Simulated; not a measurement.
## Na2CO3 with two functionals, pressure 50 GPa

Take Na$_{2}$CO$_{3}$ (space group P6_3/mmc, No. 194; a = 5.276 Å, c = 6.355 Å; a cell from a computed database, its experimental status unchecked) as the base.

(Cell as relaxed with PBE.)

Levels (PAW): PBE (420 eV, without spin-orbit coupling); r2SCAN (500 eV, no SOC).

Each level relaxes its own structure.

```csv
base,PBE,r2SCAN
volume per atom,12.76 Å³,12.04 Å³
lattice parameter a,527.6 pm,521.6 pm
band gap,3.18 eV,3.98 eV
```

Now apply this change: cell and atoms relaxed at a pressure of 50 GPa.

```json
[
 {"quantity": "shortest interatomic distance", "PBE": "125.0 pm", "r2SCAN": "124.2 pm"},
 {"quantity": "shift of the gap caused by the change", "PBE": "+1.55 eV", "r2SCAN": "+1.53 eV"},
 {"quantity": "c/a ratio", "PBE": "0.954", "r2SCAN": "0.950"}
]
```

PBE's shortest interatomic distance lies 0.8 pm above r2SCAN's (0.6 %); PBE's c/a ratio lies 0.0046 above r2SCAN's. Neither level is exact; r2SCAN is the comparison here, not a measurement.

From pressure 50 GPa on, the axis ratios lie over 15 % from the base's, so the cell there is far from its starting form. Load acts through the strain it causes; cell and atoms are relaxed under it. Stability against distortions was not tested. Competing high-pressure phases were not computed.
